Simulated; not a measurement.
GaSe (P-6m2, No. 187) was calculated with PBE (plane waves, PAW).

Run with plane-wave cutoff 500 eV, 12×12×4 k mesh (along the axes of the cell as run), Fermi–Dirac smearing 0.05 eV, scalar-relativistic PAW data made under PBE.

Cell (relaxed at this level):

GaSe is taken in the hexagonal space group P-6m2 (No. 187), Pearson symbol hP8. Conventional cell: a = 3.815 Å, b = 3.815 Å, c = 18.153 Å, α = 90.00°, β = 90.00°, γ = 120.00°. Ga1 on 2g is coordinated by 3 Se at 2.495 Å (trigonal pyramidal). Ga2 on 2i is coordinated by 3 Se at 2.495 Å (trigonal pyramidal). Se1 on 2i sees 3 Ga at 2.495 Å (trigonal pyramidal). Se2 on 2h is surrounded by 3 Ga at 2.495 Å (trigonal pyramidal). (Neighbours: up to the widest gap in distance over summed covalent radii, below 1.35, at either atom; cation-cation and far metal-metal contacts left out.)

**Question.** What does this level give for the band gap?

**Answer.** 
band gap: 1.33 eV (on the SCF k mesh)

Note: the volume lies 18 % above that of the published cell; the cell has widely spaced layers and the level no dispersion term, so their spacing and the moduli can rest on weak binding.

Spin–orbit coupling is not included.

The computed numbers hold no vibrational or temperature effects.
